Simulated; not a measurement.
Step by step: reaction energy

This concerns the reaction energy. Reaction: CaO (rock salt) + H2O (gas) → Ca(HO)2 (P-3m1). Negative: the products are lower in energy.

Ca(HO)2 (P-3m1), 5 atoms in the cell. Conventional cell: a = b = 3.586 Å, c = 4.777 Å, α = β = 90.00°, γ = 120.00°.

CaO (rock salt, Fm-3m), 2 atoms in the cell. Conventional cell: a = 4.783 Å, b = 4.783 Å, c = 4.783 Å, α = 90.00°, β = 90.00°, γ = 90.00°.

Method: PAW, neutral cells at 0 K with nuclei at rest, on structures from PBE+D3(BJ). The program runs with its default PAW set. Other levels take these structures. The lattices are those relaxed with PBE+D3(BJ), so at other levels the solids can be strained, which adds to the spread.

Total energies of the cells in eV, at zero smearing width. They compare only within one column; the weights balance every element.

```json
[
 {"cell": "Ca(HO)2 (P-3m1)", "atoms": "5", "weight": "+1", "PBE+D3(BJ)": "-2988.54915", "RPBE": "-2995.90403"},
 {"cell": "CaO (rock salt)", "atoms": "2", "weight": "−1", "PBE+D3(BJ)": "-2388.26715", "RPBE": "-2393.63828"},
 {"cell": "H2O (gas)", "atoms": "3", "weight": "−1", "PBE+D3(BJ)": "-599.23131", "RPBE": "-601.38341"}
]
```

PBE+D3(BJ): (-2988.54915) − (-2388.26715) − (-599.23131) = -1.051 eV.

RPBE: (-2995.90403) − (-2393.63828) − (-601.38341) = -0.882 eV.

What follows from the PBE+D3(BJ) value: Per mole of the reaction as written, -1.051 eV × 96.485 = -101.4 kJ.
